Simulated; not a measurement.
A structure of (SrZrO3)4/(SrHfO3)4 cubic perovskite (001) superlattice on KTaO3 (SrZrO3 and SrHfO3 held in this type, which need not be the stable form; untilted and non-polar, as the cell's symmetry holds it, where a distortion can lie lower) off equilibrium:…

```xyz
40
Lattice="4.0246 0.0000 0.0000 0.0000 4.0246 0.0000 0.0000 0.0000 33.8945" Properties=species:S:1:pos:R:3 pbc="T T T"
Sr     0.0000     0.0000     0.0000
O      2.0123     2.0123     0.0000
Zr     2.0123     2.0123     2.1311
O      2.0123     0.0000     2.1311
O      0.0000     2.0123     2.1311
Sr     0.0000     0.0000     4.2623
O      2.0123     2.0123     4.2623
Zr     2.0123     2.0123     6.3934
O      2.0123     0.0000     6.3934
O      0.0000     2.0123     6.3934
Sr     0.0000     0.0000     8.5245
O      2.0123     2.0123     8.5245
Zr     2.0123     2.0123    10.6557
O      2.0123     0.0000    10.6557
O      0.0000     2.0123    10.6557
Sr     0.0000     0.0000    12.7868
O      2.0123     2.0123    12.7868
Zr     2.0123     2.0123    14.9180
O      2.0123     0.0000    14.9180
O      0.0000     2.0123    14.9180
Sr     0.0000     0.0000    17.0491
O      2.0123     2.0123    17.0491
Hf     2.0123     2.0123    19.1548
O      2.0123     0.0000    19.1548
O      0.0000     2.0123    19.1548
Sr     0.0000     0.0000    21.2605
O      2.0123     2.0123    21.2605
Hf     2.0123     2.0123    23.3661
O      2.0123     0.0000    23.3661
O      0.0000     2.0123    23.3661
Sr     0.0000     0.0000    25.4718
O      2.0123     2.0123    25.4718
Hf     2.0123     2.0123    27.5775
O      2.0123     0.0000    27.5775
O      0.0000     2.0123    27.5775
Sr     0.0000     0.0000    29.6831
O      2.0123     2.0123    29.6831
Hf     2.0123     2.0123    31.7888
O      2.0123     0.0000    31.7888
O      0.0000     2.0123    31.7888
```

The numbers are results of PBE (plane waves to 420 eV, PAW), not measurements. No spin–orbit coupling. Its k-point mesh 6×6×1, Fermi–Dirac width 0.01 eV.

Question: What forces act on the atoms (eV/Å, in the order given), and what is the pressure?

Answer: 
```
atom     Fx     Fy      Fz
----  -----  -----  ------
Sr1   0.000  0.000   0.000
O2    0.000  0.000   0.065
Zr3   0.000  0.000   0.009
O4    0.000  0.000   0.003
O5    0.000  0.000   0.003
Sr6   0.000  0.000  -0.002
O7    0.000  0.000  -0.007
Zr8   0.000  0.000   0.000
O9    0.000  0.000   0.000
O10   0.000  0.000   0.000
Sr11  0.000  0.000   0.000
O12   0.000  0.000   0.000
Zr13  0.000  0.000   0.000
O14   0.000  0.000   0.000
O15   0.000  0.000   0.000
Sr16  0.000  0.000   0.002
O17   0.000  0.000   0.007
Zr18  0.000  0.000  -0.009
O19   0.000  0.000  -0.003
O20   0.000  0.000  -0.003
Sr21  0.000  0.000   0.000
O22   0.000  0.000  -0.065
Hf23  0.000  0.000  -0.010
O24   0.000  0.000  -0.003
O25   0.000  0.000  -0.003
Sr26  0.000  0.000   0.002
O27   0.000  0.000   0.008
Hf28  0.000  0.000   0.000
O29   0.000  0.000   0.000
O30   0.000  0.000   0.000
Sr31  0.000  0.000   0.000
O32   0.000  0.000   0.000
Hf33  0.000  0.000   0.000
O34   0.000  0.000   0.000
O35   0.000  0.000   0.000
Sr36  0.000  0.000  -0.002
O37   0.000  0.000  -0.008
Hf38  0.000  0.000   0.010
O39   0.000  0.000   0.003
O40   0.000  0.000   0.003
```

Pressure: 9.27 GPa.
